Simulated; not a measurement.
## MoTe2 under a change: biaxial strain −0.60 %, plane normal [001], relaxed out of plane

Take MoTe₂ (space group P6_3/mmc, No. 194; a = 3.434 Å, c = 13.329 Å; layered, stacked along the Cartesian z axis) as the base. Axes: x lies along a and z along c of the hexagonal cell.

Now apply this change: compressive biaxial strain of 0.60 % in the plane normal to [001], as in epitaxy on a mismatched substrate; the out-of-plane cell vector and the atoms relax.

All numbers come from PBEsol-D3(BJ), PAW, 420 eV (no spin-orbit coupling). Settings: 11×11×3 k-points, 0.05 eV Fermi–Dirac smearing.

| quantity | base | changed | shift |
|---|---|---|---|
| volume per atom | 22.69 Å³ | 22.48 Å³ | -0.205 Å³ |
| space group | P6_3/mmc (No. 194) | P6_3/mmc (No. 194) | – |
| shortest interatomic distance | 2.688 Å | 2.685 Å | -0.003 Å |
| pressure (mean of the normal stresses, compression positive) | 0.0 kbar | 7.3 kbar | +7.22 kbar |
| band gap | 0.33 eV | 0.34 eV | +0.015 eV |
| gap character | indirect, K–Γ (81 % along) → K–Γ (44 % along) | indirect, K–Γ (81 % along) → K–Γ (44 % along) | – |
| out-of-plane strain | – | +0.30 % | – |
| mean in-plane stress (compression positive) | – | +1.1 GPa | – |

Spin-orbit coupling, missing from the scalar runs, can matter with Te. Stability against distortions was not tested.
